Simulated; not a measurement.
The starting structures come from a database of crystals and need not be the phases stable at ambient conditions.

By PBEsol, the system below comes out a metal.

```yaml
crystal:
  lattice:
    - [4.76754, 0.00000, 0.00000]
    - [0.00000, 4.76754, 0.00000]
    - [0.00000, 0.00000, 4.76754]
  atoms:
    - { symbol: Cr, position: [0.86287, 0.86287, 0.13713] }
    - { symbol: Cr, position: [0.63713, 0.13713, 0.63713] }
    - { symbol: Cr, position: [0.36287, 0.63713, 0.86287] }
    - { symbol: Cr, position: [0.13713, 0.36287, 0.36287] }
    - { symbol: Ge, position: [0.15512, 0.15512, 0.84488] }
    - { symbol: Ge, position: [0.34488, 0.84488, 0.34488] }
    - { symbol: Ge, position: [0.65512, 0.34488, 0.15512] }
    - { symbol: Ge, position: [0.84488, 0.65512, 0.65512] }
```

Space group of this cell: P2_13. The cell is taken as given; by PBEsol its mean pressure is -6.9 GPa.

Signs of the converged moments (0: under 0.4 μB), in the order of the atoms: + + + + 0 0 0 0.

The current flows along the normal of the first two printed cell vectors, the (001) plane of the conventional cell. No spin-orbit coupling; the value is a mean over 0.1 eV about the Fermi level. The run is spin-polarised; the ferromagnetic order is imposed and was not compared with others.

Task: State the ballistic conductance per area according to PBEsol.

Result: 0.47 × 10¹⁵ S/m² for both spins, 0.24 from spin up and 0.23 from spin down (polarisation 3 %).
